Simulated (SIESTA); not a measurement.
A self-consistent single point of a (001) slab of NaF (cut from a parent of space group no. 225; 8 atoms in the cell) with SIESTA.

Method of the run: GGA PBE, numerical atomic orbitals TZP, PseudoDojo PBE standard norm-conserving potentials (rewritten from UPF to PSML) run with SIESTA.

The change in words: vacuum of 6 angstrom (first run: 14 Å); Slab.DipoleCorrection: default → vacuum. Reference geometry:
```xyz
8
Lattice="3.2837 0.0000 0.0000 -3.2837 3.2837 0.0000 0.0000 0.0000 20.9658" Properties=species:S:1:pos:R:3 pbc="T T T"
F     -1.6419     1.6419     9.3219
F      0.0000     0.0000     7.0000
F     -1.6419     1.6419    13.9658
F      0.0000     0.0000    11.6438
Na     0.0000     0.0000     9.3219
Na    -1.6419     1.6419     7.0000
Na     0.0000     0.0000    13.9658
Na    -1.6419     1.6419    11.6438
```

Reference input (self-consistent single point, DFT, GGA PBE, numerical atomic orbitals TZP, PseudoDojo PBE standard norm-conserving potentials (rewritten from UPF to PSML)): XC.functional = GGA; XC.authors = PBE; potentials = PseudoDojo PBE standard; PAO.BasisSize = TZP; PAO.EnergyShift = 0.005 Ry; MeshCutoff = 400 Ry; kgrid.MonkhorstPack = 5 5 1; OccupationFunction = FD; ElectronicTemperature = 116.05 K; MaxSCFIterations = 150; SCF.Mixer.Method = Broyden; SCF.Mixer.Weight = 0.25. This run's input differs from it in these lines:

```diff
@@ -14,3 +14,3 @@
     -1.000000000    1.000000000    0.000000000
-     0.000000000    0.000000000    6.384760178
+     0.000000000    0.000000000    3.948503621
 %endblock LatticeVectors
@@ -18,10 +18,10 @@
 %block AtomicCoordinatesAndAtomicSpecies
-     0.000000000    0.500000000    0.444625000  1
-     0.000000000    0.000000000    0.333877000  1
-     0.000000000    0.500000000    0.666123000  1
-     0.000000000    0.000000000    0.555371000  1
-     0.000000000    0.000000000    0.444625000  2
-     0.000000000    0.500000000    0.333877000  2
-     0.000000000    0.000000000    0.666123000  2
-     0.000000000    0.500000000    0.555371000  2
+     0.000000000    0.500000000    0.410458000  1
+     0.000000000    0.000000000    0.231378000  1
+     0.000000000    0.500000000    0.768622000  1
+     0.000000000    0.000000000    0.589535000  1
+     0.000000000    0.000000000    0.410458000  2
+     0.000000000    0.500000000    0.231378000  2
+     0.000000000    0.000000000    0.768622000  2
+     0.000000000    0.500000000    0.589535000  2
 %endblock AtomicCoordinatesAndAtomicSpecies
@@ -40,2 +40,3 @@
 ElectronicTemperature        116.05 K
+Slab.DipoleCorrection        vacuum
```

Output, abridged:

```
        iscf     Eharris(eV)        E_KS(eV)     FreeEng(eV)     dDmax    Ef(eV) dHmax(eV)
   scf:    1    -7661.927820    -7665.497563    -7665.497563  1.079920 -7.653888  8.207322
   scf:    2    -7670.648202    -7668.475869    -7668.475869  0.250203 -7.823496  3.535982
   scf:    3    -7669.109085    -7669.010129    -7669.010129  0.188189 -8.143790  0.446288
   scf:    4    -7669.033150    -7669.035464    -7669.035464  0.074274 -8.311965  0.427628
   scf:    5    -7669.044190    -7669.041696    -7669.041696  0.019566 -8.349198  0.088296
   [... 5 lines left out ...]
   scf:   11    -7669.042025    -7669.042025    -7669.042025  0.000026 -8.358802  0.000140
   scf:   12    -7669.042025    -7669.042025    -7669.042025  0.000016 -8.358767  0.000091
   scf:   13    -7669.042025    -7669.042025    -7669.042025  0.000012 -8.358749  0.000065
   scf:   14    -7669.042025    -7669.042025    -7669.042025  0.000007 -8.358745  0.000050
SCF Convergence by DM+H criterion
max |DM_out - DM_in|         :     0.0000071925
max |H_out - H_in|      (eV) :     0.0000501935
SCF cycle converged after 14 iterations

Using DM_out to compute the final energy and forces

siesta: E_KS(eV) =            -7669.0420

siesta: E_KS - E_eggbox =     -7669.0420

siesta: Atomic forces (eV/Ang):
     1    0.000000    0.000000   -0.017436
     2   -0.000000    0.000000   -0.128363
     3   -0.000000    0.000000    0.128225
     4   -0.000000   -0.000000    0.017569
     5   -0.000000   -0.000000    0.034455
     6    0.000000   -0.000000    0.046563
     7    0.000000    0.000000   -0.046711
     8    0.000000   -0.000000   -0.034257
   Tot    0.000000    0.000000    0.000045
   Max    0.128363
   Res    0.040948    sqrt( Sum f_i^2 / 3N )
   Max    0.128363    constrained

   [... lines left out ...]
siesta: FreeEng =     -7669.042025
   [... lines left out ...]
siesta:     0.007124    0.000038   -0.000000
siesta:     0.000038    0.007223    0.000000
siesta:    -0.000000    0.000000    0.000850

siesta: Cell volume =        139.808403 Ang**3

siesta: Pressure (static):
siesta:                Solid            Molecule  Units
siesta:          -0.00005517         -0.00006893  Ry/Bohr**3
siesta:          -0.00506558         -0.00632843  eV/Ang**3
siesta:          -8.11595613        -10.13926509  kBar
```

The run converged in 14 iterations. Against the reference run the free energy drops by 4.4 meV/atom, the largest force goes from 0.116 to 0.128 eV/Å and the gap on the mesh goes from 5.595 to 5.087 eV.

The starting cell has typed, rounded lattice constants, without a prior relaxation at this level. The slab is cut from that crystal, and its faces are unrelaxed. Its lattice was rescaled by up to half a per cent. Spin polarisation is off, though cut faces can carry moments; a gap of a slab can lie between surface states. Values carry the incompleteness of an atom-centred basis.

Cost on one core of a shared machine: roughly 2 min.
